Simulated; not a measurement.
Pair distribution function (O-Ti) of PbTiO3 (tetragonal perovskite), cell Ti18Pb18O54, begun in the crystal structure, above the temperature where the real material changes phase or loses its order [in the run: it stayed crystalline; mean temperature 1198 K (target 1170 K); density 7.01 g/cm³, volume +14 % from the start crystal's; under uneven stress (diagonal components 1.5 GPa apart); cell edges +1, +1, +12 % from the start crystal's; besides heat or pressure, so large a change may be the level's miss, or another phase or state; Γ point only, which a denser mesh shifts by -0.1 GPa in pressure and 0.04 eV/Å in forces], from MD at 1198 K. Level of theory: PBE (plane waves, PAW). Volume per atom 14.36 Å³, mean pressure 0.4 GPa.

(r (Å), g(r)): (1.14, 0.00); (1.18, 0.00); (1.22, 0.00); (1.26, 0.00); (1.30, 0.00); (1.34, 0.00); (1.38, 0.00); (1.42, 0.00); (1.46, 0.00); (1.50, 0.00); (1.54, 0.00); (1.58, 0.05); (1.62, 0.34); (1.66, 1.33); (1.70, 2.45); (1.74, 3.96); (1.78, 4.57); (1.82, 5.38); (1.86, 5.30); (1.90, 5.61); (1.94, 5.41); (1.98, 5.31); (2.02, 4.58); (2.06, 3.99); (2.10, 3.26); (2.14, 2.58); (2.18, 2.02); (2.22, 1.45); (2.26, 1.17); (2.30, 0.90); (2.34, 0.76); (2.38, 0.54); (2.42, 0.51); (2.46, 0.36); (2.50, 0.32); (2.54, 0.31); (2.58, 0.26); (2.62, 0.27); (2.66, 0.31); (2.70, 0.32); (2.74, 0.34); (2.78, 0.33); (2.82, 0.38); (2.86, 0.35); (2.90, 0.37); (2.94, 0.28); (2.98, 0.31); (3.02, 0.26); (3.06, 0.25); (3.10, 0.24); (3.14, 0.19); (3.18, 0.17); (3.22, 0.14); (3.26, 0.12); (3.30, 0.08); (3.34, 0.06); (3.38, 0.06); (3.42, 0.04); (3.46, 0.04); (3.50, 0.02); (3.54, 0.02); (3.58, 0.02); (3.62, 0.03); (3.66, 0.04); (3.70, 0.05); (3.74, 0.07); (3.78, 0.10); (3.82, 0.14); (3.86, 0.19); (3.90, 0.28); (3.94, 0.40); (3.98, 0.49); (4.02, 0.67); (4.06, 0.85); (4.10, 1.03); (4.14, 1.27); (4.18, 1.55); (4.22, 1.80); (4.26, 2.03); (4.30, 2.26); (4.34, 2.36); (4.38, 2.48); (4.42, 2.48); (4.46, 2.54); (4.50, 2.52); (4.54, 2.32); (4.58, 2.16)

Question: From the above, determine where the first shell ends and the number of neighbours in it.

Answer: first minimum near 2.6 Å (g down to about 0.26); 1.7 Ti round each O and 5.1 O round each Ti in the shell, from n = 4πρ∫r²g(r)dr.
